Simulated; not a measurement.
Consider this model of amorphous alumina (Al$_{32}$O$_{48}$).

```xyz
80
Lattice="9.7814 0.0000 0.0000 0.0000 9.7814 0.0000 0.0000 0.0000 9.7814" Properties=species:S:1:pos:R:3 pbc="T T T"
Al     6.7422     6.8130     3.0103
Al     2.9713     1.9604     4.7882
Al     2.1222     7.9709     7.5392
Al     2.7678     6.6530     2.3723
Al     0.0677     3.5717     0.2565
Al     8.2750     4.7176     2.2080
Al     9.1901     0.7122     1.1940
Al     2.9248     2.9363     7.8638
Al     4.2610     5.7248     7.6722
Al     0.0383     5.8095     7.5413
Al     0.1805     1.9678     6.1889
Al     2.3098     5.6562     9.6611
Al     1.1714     7.2796     4.8281
Al     5.2606     4.9979     0.7432
Al     5.1558     4.4930     4.8872
Al     2.1664     4.7763     4.9922
Al     7.3293     4.0693     7.4435
Al     3.9351     0.3168     9.1749
Al     0.0862     7.5610     1.9220
Al     0.4366     0.0539     4.1466
Al     0.2582     2.8768     3.2935
Al     5.5273     2.1323     7.0164
Al     6.7923     2.5347     0.3671
Al     7.5943     2.5103     4.9012
Al     6.0459     9.4145     6.4536
Al     4.7635     9.2242     3.2600
Al     6.4893     9.1300     0.9120
Al     1.2705     1.0850     8.5323
Al     9.1026     8.7623     6.9404
Al     4.8265     2.6969     2.8851
Al     4.3797     7.2669     5.2548
Al     6.6772     6.9947     8.1192
O      6.5676     2.7096     8.4276
O      1.2852     2.6002     7.4393
O      1.4759     6.7668     1.1140
O      9.1354     8.8068     0.9931
O      0.3446     1.1986     2.6203
O      8.0858     3.7642     0.5986
O      4.0925     1.1536     3.4419
O      9.6247     8.4446     5.2959
O      0.3679     7.5618     7.7895
O      5.6883     5.4648     8.8526
O      5.3245     3.1612     1.2090
O      3.6933     3.6785     3.9272
O      2.3614     9.4016     8.5150
O      5.1491     8.9000     5.0283
O      8.5875     6.4788     2.6801
O      3.7161     5.3409     5.8493
O      3.3384     4.4301     8.5632
O      3.8237     7.7293     3.2498
O      6.5728     1.2749     5.8762
O      3.6354     5.5501     1.2176
O      6.5105     5.4236     1.9244
O      7.3871     0.9967     1.0036
O      8.5203     3.2023     6.4135
O      6.1002     3.1304     4.0136
O      2.9823     6.7844     8.4588
O      7.3971     8.4354     7.0710
O      9.7190     0.5462     7.4065
O      3.8030     2.3796     6.4016
O      5.2139     7.1086     6.9663
O      4.7736     9.7101     0.8996
O      2.6275     7.8040     5.8365
O      0.2051     1.8039     0.0169
O      1.3754     3.1768     4.7003
O      1.9018     5.9649     3.7451
O      5.8833     3.9676     6.4410
O      8.4536     3.6058     3.6032
O      0.8763     5.6707     5.9836
O      5.7416     6.1616     4.3875
O      6.7010     7.8497     9.6097
O      9.0029     1.3403     4.7768
O      2.9771     1.8227     9.2164
O      1.0172     8.3331     3.2429
O      0.6963     4.9009     9.0016
O      8.0328     5.6953     7.6795
O      5.1025     0.4478     7.8012
O      1.7187     0.7815     5.1628
O      0.4667     4.0174     1.9026
O      6.3905     8.5349     2.6350
```

Level of theory: PBE, scalar-relativistic without spin-orbit coupling (plane waves to 420 eV, PAW).

The cell was made by melting and quenching with the CHGNet potential and then relaxed with DFT. O atoms were pushed apart under 1.9 Å during the dynamics, to hinder bonds among them. The hot cell started wider than the set density and was brought back towards it in steps. It is the lowest in DFT energy of 2 quenches. It is a model cell: composition and starting density were chosen by hand, and all elements were melted together. No dispersion term was used. A short ab initio anneal came between quench and relaxation. Its density started from a set value of 2.90 and ended at 2.89 g/cm³. The quench (nominally 280 K/ps over its main leg) was far faster than any real one, so the model tends to hold more defects than a real film. One small periodic cell is one sample of the glass; other quenches scatter about these values. The volume was free in the relaxation, at fixed shape. Stress components on the final sampling reach 1.2 GPa.

Bonds are counted up to Al-Al 2.66 Å, Al-O 2.28 Å, O-O 1.58 Å. Two cations that share two anions don't count as bonded, nor two that share one unless they lie closer than Al-Al 2.59 Å.

Question: Give the coordination numbers, mean bond lengths and angles.

Answer: 
| Item | Value |
|---|---|
| Mean coordination of Al by anions | 4.50 (18 with 4, 12 with 5, 2 with 6) |
| Mean coordination of O | 3.00 (3 with 2, 42 with 3, 3 with 4) |
| Mean Al-O bond | 1.844 Å (spread 0.094 Å, 144 counted) |
| Bond angle at Al | mean 107.4°, spread 22.2° |
| Bond angle at O | mean 115.9°, spread 18.7° |

Question: List the pairs of like atoms that count as bonded by the rules above.

Answer: There are none by these rules.
